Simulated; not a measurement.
**KNbO3: holes 2.0×10^21 cm⁻³**

Take KNbO₃ (space group P4mm, No. 99; a = 3.975 Å, c = 4.108 Å) as the base.

The change: hole doping at 2.0×10^21 cm⁻³ (0.130 per cell), with a uniform compensating background at fixed cell and a 300 K Fermi–Dirac width.

Method: r2SCAN, scalar-relativistic without spin-orbit coupling. k-mesh 12×12×11 (Γ-centred); smearing 0.0259 eV (Fermi–Dirac).

The gap between the host's bands goes up by 0.13 eV (2.00 eV → 2.13 eV) and the gap character remains indirect, A → Γ. The Fermi level relative to the doped band's edge (positive inside the band; to 0.05 eV) amounts to +0.15 eV.

Final structure:

```
CELL_PARAMETERS angstrom
      3.97534     0.00000     0.00000
      0.00000     3.97534     0.00000
      0.00000     0.00000     4.10753
ATOMIC_POSITIONS crystal
  Nb 0.50000 0.50000 0.45383
  K  0.00000 0.00000 0.93459
  O  0.50000 0.50000 0.90116
  O  0.50000 0.00000 0.40821
  O  0.00000 0.50000 0.40821
```
Cell charge +0.129825.

Carriers are added with a uniform compensating background; total energy and stress of such cells depend on the potential's zero and are not compared; many-body gap narrowing is missing at this level. Stability against distortions was not tested. This is not the structure that KNbO3 has at room temperature and ambient pressure.
